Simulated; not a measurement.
## bcc W (1 1 0) on monoclinic HfO2 (0 1 0), 2 Al on Hf sites of the substrate and one O taken out at each interface (film strained to the substrate, faces as cut)

A periodic stack without vacuum, bcc W (1 1 0) on monoclinic HfO2 (0 1 0), 2 Al on Hf sites of the substrate and one O taken out at each interface (film strained to the substrate, faces as cut): substrate slab Al4Hf8O22, film W16, surface cells [[0, 1], [-1, 0]] and [[-2, 0], [-3, -2]], film strained by -3.0 and -2.1 %, faces Hf/Hf and W/W as cut (like faces can put a slab off its formula).

The start was prepared with a machine-learned potential, and the result is one local minimum, with the in-plane cell held and forces under 0.04 eV/Å; the film can end far from its bulk form.

Computed with PBE (plane waves to 420 eV, PAW). No spin–orbit coupling; the runs are not spin-polarised. Its k-point mesh 5×5×1, Fermi–Dirac width 0.05 eV.

The interface area comes out as 27.2 Å² and the period comes out as 25.25 Å. The gaps between the outermost planes at the two interfaces is 2.11 and 2.11 Å and the Al–W contacts across the interfaces within 1.22 times the sum of covalent radii comes out as 6, mean 2.75 Å. The O–W contacts across the interfaces within 1.22 times the sum of covalent radii is 4, mean 2.33 Å.

```
CELL_PARAMETERS angstrom
      5.35349     0.00277    -0.07843
      0.86604     5.08775     0.09298
     -2.79940    -0.67844    25.28247
ATOMIC_POSITIONS crystal
  Al 0.07980 0.37279 0.04995
  Hf 0.76331 0.82254 0.21371
  Hf 0.19524 0.85144 0.13155
  Al 0.61762 0.28420 0.11395
  O  0.84163 0.03646 0.14963
  O  0.38494 0.03399 0.19398
  O  0.31632 0.17727 0.09475
  O  0.06802 0.58430 0.17862
  O  0.76573 0.32183 0.05705
  O  0.10815 0.71254 0.05811
  O  0.54032 0.56303 0.15856
  Hf 0.35092 0.38412 0.23364
  Hf 0.88157 0.83275 0.42045
  Hf 0.32806 0.83301 0.33607
  Hf 0.90440 0.38388 0.31802
  O  0.25902 0.18189 0.29432
  O  0.97347 0.03498 0.35977
  O  0.48547 0.03522 0.39949
  O  0.74697 0.18168 0.25460
  O  0.17300 0.55519 0.37837
  O  0.05947 0.66171 0.27572
  O  0.56565 0.65622 0.27590
  O  0.66683 0.56065 0.37820
  Hf 0.46920 0.39432 0.44038
  Al 0.15273 0.84399 0.60412
  Al 0.61493 0.93270 0.54013
  Hf 0.03727 0.36545 0.52253
  O  0.39089 0.18045 0.50446
  O  0.91622 0.03956 0.55934
  O  0.84759 0.18285 0.46011
  O  0.46682 0.89497 0.59704
  O  0.16448 0.63254 0.47547
  O  0.69219 0.65387 0.49553
  O  0.12449 0.50425 0.59597
  W  0.98353 0.98248 0.69679
  W  0.48363 0.97628 0.68767
  W  0.72717 0.47660 0.69569
  W  0.21979 0.47540 0.68764
  W  0.64900 0.23256 0.78123
  W  0.15653 0.23223 0.78191
  W  0.40199 0.73354 0.78136
  W  0.90184 0.73098 0.78164
  W  0.33074 0.48585 0.87243
  W  0.83061 0.48329 0.87271
  W  0.07607 0.98459 0.87216
  W  0.58359 0.98427 0.87283
  W  0.01276 0.74144 0.96643
  W  0.50540 0.74026 0.95838
  W  0.74894 0.24055 0.96638
  W  0.24903 0.23438 0.95727
```
